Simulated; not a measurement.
Run on a (100) slab of CuCl (cut from a parent of space group no. 216; 8 atoms in the cell): self-consistent single point.

Method of the run: PBE (plane waves, PAW).

The change in words: lattice scaled in the plane by 1.015; basis.ecutwfc: 420 eV → 250 eV. Reference geometry:
```
CuCl
1.0
    3.80862     0.00000     0.00000
   -3.80862     3.80862     0.00000
    0.00000     0.00000    19.46750
Cl Cu
4 4
Direct
  0.50000   0.00000   0.25684
  0.50000   0.50000   0.39579
  0.50000   0.00000   0.53474
  0.50000   0.50000   0.67369
  0.00000   0.00000   0.46526
  0.00000   0.50000   0.32631
  0.00000   0.00000   0.74316
  0.00000   0.50000   0.60421
```

Reference input (self-consistent single point, DFT, PBE, plane waves, default PAW files): basis.ecutwfc = 420 eV; kpoints.mp_grid.grid = 7 7 1; hamiltonian.xc = pbe; hamiltonian.pseudopotentials = {kind: paw}, with the files named one by one; scf.occupations.method = methfessel_paxton; scf.occupations.width = 0.1 eV; efield.axis = 3; efield.dipole_correction = true. This run's input differs from it in these lines:

Input:
```diff
@@ -3,16 +3,16 @@
   lattice:
-    - [3.808616, 0.000000, 0.000000]
-    - [-3.808616, 3.808616, 0.000000]
+    - [3.865745, 0.000000, 0.000000]
+    - [-3.865745, 3.865745, 0.000000]
     - [0.000000, 0.000000, 19.467500]
   atoms:
-    - { symbol: Cl, position_ang: [1.904308, 0.000000, 4.999994] }
-    - { symbol: Cl, position_ang: [0.000000, 1.904308, 7.705003] }
-    - { symbol: Cl, position_ang: [1.904308, 0.000000, 10.409993] }
-    - { symbol: Cl, position_ang: [0.000000, 1.904308, 13.115002] }
+    - { symbol: Cl, position_ang: [1.932872, 0.000000, 4.999994] }
+    - { symbol: Cl, position_ang: [0.000000, 1.932872, 7.705003] }
+    - { symbol: Cl, position_ang: [1.932872, 0.000000, 10.409993] }
+    - { symbol: Cl, position_ang: [0.000000, 1.932872, 13.115002] }
     - { symbol: Cu, position_ang: [0.000000, 0.000000, 9.057507] }
-    - { symbol: Cu, position_ang: [-1.904308, 1.904308, 6.352498] }
+    - { symbol: Cu, position_ang: [-1.932872, 1.932872, 6.352498] }
     - { symbol: Cu, position_ang: [0.000000, 0.000000, 14.467506] }
-    - { symbol: Cu, position_ang: [-1.904308, 1.904308, 11.762497] }
+    - { symbol: Cu, position_ang: [-1.932872, 1.932872, 11.762497] }
 basis:
-  ecutwfc: 420.0
+  ecutwfc: 250.0
 kpoints:
```

Log, with long lists cut:

```
SCF iter   1: F=—  HF=-30811.629425 eV  |F-HF|=—  |Δ(HF+E_count)|=         —  Δρ=3.18e-2  dr2=5.30e0  ethr=1.77e-3  p=0.297 e·Å  D=1.85e-1 V/Å  ΔV_dip=-3.60 eV  dr2_dipole=3.73e0  V_vac-E_F(+/−)=3.54/7.15 eV  ⟨swp⟩=8.2  Hψ=4225  notcnv=0  defer=31
all-band conjugate gradients solve this SCF's bands
efield: sawtooth ramp at fractional position 0.9500 (placed from the atoms, in the widest stretch of the axis that holds none …
   [... lines left out ...]
SCF 1 converged in 17 iterations: F = -30810.600463 eV  dr2 = 9.26e-8
Stability not checked (fill_not_monotonic)
Free energy (F): -30810.600463 eV
Internal energy: -30810.600242 eV  (E = F + TS)
E sigma→0 (E₀):  -30810.600408 eV
Entropy (-TS):   -0.000222 eV (-0.028 meV/atom)
Fermi energy:    1.345923 eV
Dipole field:    D = 0.195471 V/Å  (p = 0.314265 e·Å, saw-weighted, corrected)
Work function:   Φ+ = withheld (plateau slope 6.4e-2 eV/Å)   Φ− = withheld (plateau slope 1.0e-2 eV/Å)
Levels:          The Fermi level and band energies are counted from a zero that moves with the ramp; work functions are not
   [... lines left out ...]
  atom   2  Cl     0.00000000     0.00000000     0.46616190
  atom   3  Cl     0.00000000     0.00000000     0.20454868
  atom   4  Cl     0.00000000     0.00000000     0.52243092
  atom   5  Cu     0.00000000     0.00000000    -0.30483850
  atom   6  Cu     0.00000000     0.00000000    -1.19489643
  atom   7  Cu     0.00000000     0.00000000    -0.32747791
  atom   8  Cu     0.00000000     0.00000000    -0.19511656
```

The run converged in 17 iterations. Against the reference run the free energy rises by 1.17 eV/atom and the largest force goes from 1.212 to 1.195 eV/Å. The rise in energy is almost wholly the basis-set error of the 250 eV cutoff, not the cost of the strain.

The starting cell has typed, rounded lattice constants, without a prior relaxation at this level. The slab is cut from that crystal, and its faces are unrelaxed. Its lattice was rescaled in the plane by a random factor within 2.5 % of one. For this run, on top of that: lattice scaled in the plane by 1.015. Spin polarisation is off, so a magnetic state, if there is one, cannot be reached. Forces in this geometry exceed 1 eV/Å. The cutoff lies below the one recommended for these files.
